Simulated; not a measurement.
Base system: SnTeO₃ (space group R3c, No. 161; a = 6.354 Å, c = 13.401 Å (hexagonal axes); a hypothetical phase, not in the database extracts checked). Axes: x lies along a and z along c of the hexagonal cell.

Calculations: DFT with PBEsol, PAW potentials and a 420 eV plane-wave cutoff, spin-orbit coupling left out.

It is then changed as follows: the cell is compressed by 1.22 % along y with no lateral relaxation; the atoms relax in the strained cell, where they slide into a distortion that lies lower in energy than the unstrained base.

**Question.** Estimate the stress in the strained, distorted cell.

**Answer.** The stress (xx, yy, zz, yz, xz, xy; compression positive) comes out as (4.56, 1.85, 1.33, 0.61, 0.00, 0.00) GPa.

This is not the elastic response of the R3c base: it includes the stress from the distortion, in which Sn moves off the threefold axis towards three of its O neighbours. Since the strained cell ends below the base's energy, the base is not the lowest-energy structure at this level; this alone does not tell whether it is a local minimum.
